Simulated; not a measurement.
# A computed series for hypothetical zinc blende LaN: pressure series

Start from LaN in the zinc blende structure (space group F-43m, No. 216; a = 5.546 Å; a hypothetical phase, not in the database extracts checked).

Cell and atoms are relaxed at each pressure.

Method: PBEsol (PAW; 420 eV plane waves; spin-orbit coupling left out).

```csv
variant,smallest direct gap,lattice parameter a
base,2.22 eV,5.546 Å
pressure −2 GPa,2.19 eV,5.588 Å
pressure −1 GPa,2.21 eV,5.567 Å
pressure 0.3 GPa,2.23 eV,5.541 Å
pressure 0.7 GPa,2.23 eV,5.533 Å
pressure 1.5 GPa,2.25 eV,5.517 Å
pressure 3 GPa,?,?
pressure 5 GPa,2.30 eV,5.455 Å
pressure 7.5 GPa,2.33 eV,5.415 Å
pressure 10 GPa,2.36 eV,5.378 Å
```

Q: Complete the table.

A: 
- pressure 3 GPa, smallest direct gap: 2.27 eV
- pressure 3 GPa, lattice parameter a: 5.490 Å

Load acts through the strain it causes; cell and atoms are relaxed under it. No phonon test of stability was made. Competing high-pressure phases were not computed.
